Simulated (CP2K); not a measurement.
**Short convergence ladders for a (111) slab of Sr (cut from a parent of space group no. 225; 2 atoms in the cell)**

```
CELL_PARAMETERS angstrom
      4.28631     0.00000     0.00000
      2.14316     3.71205     0.00000
      0.00000     0.00000    17.49971
ATOMIC_POSITIONS crystal
  Sr 0.00000 0.00000 0.40001
  Sr 0.33333 0.33333 0.59999
```

Base method: CP2K with PBE, GPW, DZVP-MOLOPT-SR-GTH basis, GTH-PBE potentials (GTH_POTENTIALS).

Base settings: CUTOFF = 500 Ry; REL_CUTOFF = 50 Ry; SMEAR/METHOD = FERMI_DIRAC; ELECTRONIC_TEMPERATURE = 1160.45 K; KPOINTS/SCHEME = MONKHORST-PACK 4 4 1; GAMMA_CENTERED = T; XC_FUNCTIONAL = PBE; Sr/BASIS_SET = DZVP-MOLOPT-SR-GTH; Sr/POTENTIAL = GTH-PBE-q10; METHOD = GPW.

Core times come from one kind of shared machine, to one figure; runs under 30 s give none.

**The vacuum**

The mesh stays at the base's, so the ladder's end is converged at best in this setting alone. With one k-point along the normal, the rows of small vacuum, where the slabs couple, mix the slabs' interaction with a mesh error and aren't binding energies.

Only quantities that move along the ladder and can be compared are tabulated; forces are left out, as grid noise moves with the cell.

| vacuum between outermost atoms (Å) | free energy less the last step's (meV/atom) | core time / last (rough) |
|---|---|---|
| 3.0 | -134.57 | – |
| 4.0 | -198.58 | – |
| 5.0 | -143.14 | – |
| 6.0 | -63.44 | – |
| 7.0 | -13.11 | – |
| 8.0 | -1.13 | – |
| 10.0 | 0.00 | – |
| 12.0 | -0.02 | – |
| 14.0 | 0.00 | 0.4 |
| 17.0 | -0.01 | 0.6 |
| 20.0 | 0.00 | 0.6 |
| 25.0 | 0.00 | 0.8 |
| 30.0 | 0.00 | 1 |

Smallest vacuum between outermost atoms (Å) that holds the free energy within 1 meV/atom of the last step, with all finer ones: 10.0; the step before is off by 1.1 meV/atom.

**The k-point mesh**

Moved along: GAMMA_CENTERED.

Only quantities that move along the ladder and can be compared are tabulated.

```tsv
KPOINTS/SCHEME	free energy less the last step's (meV/atom)	largest difference of a force vector from the last step's (eV/Å)
MONKHORST-PACK 2 2 1	158.39	0.433
MONKHORST-PACK 3 3 1	21.04	0.088
MONKHORST-PACK 4 4 1	12.40	0.064
MONKHORST-PACK 5 5 1	-7.64	0.036
MONKHORST-PACK 6 6 1	14.31	0.001
MONKHORST-PACK 7 7 1	-7.13	0.022
MONKHORST-PACK 8 8 1	2.02	0.021
MONKHORST-PACK 9 9 1	0.43	0.005
MONKHORST-PACK 10 10 1	0.09	0.004
MONKHORST-PACK 12 12 1	0.78	0.001
MONKHORST-PACK 14 14 1	0.18	0.002
MONKHORST-PACK 17 17 1	-0.05	0.000
MONKHORST-PACK 19 19 1	-0.04	0.000
MONKHORST-PACK 23 23 1	0.00	0.000
```

Coarsest KPOINTS/SCHEME that holds the free energy within 1 meV/atom of the last step, with all finer ones: MONKHORST-PACK 9 9 1; the step before is off by 2.0 meV/atom.

Coarsest KPOINTS/SCHEME that holds the forces within 0.01 eV/Å of the last step, with all finer ones: MONKHORST-PACK 9 9 1; the step before is off by 0.021 eV/Å.

On the base run: the starting cell has typed, rounded lattice constants, without a prior relaxation at this level. The slab is cut from that crystal, and its faces are unrelaxed. Its lattice was rescaled by up to half a per cent. Values carry the incompleteness of an atom-centred basis. Without a gap this mesh is coarse (it stands for a supercell whose shortest in-plane vector is 17 Å).

Left out of this page: 1 run of the series outside the window shown, repeating another row's setting, or not comparable.
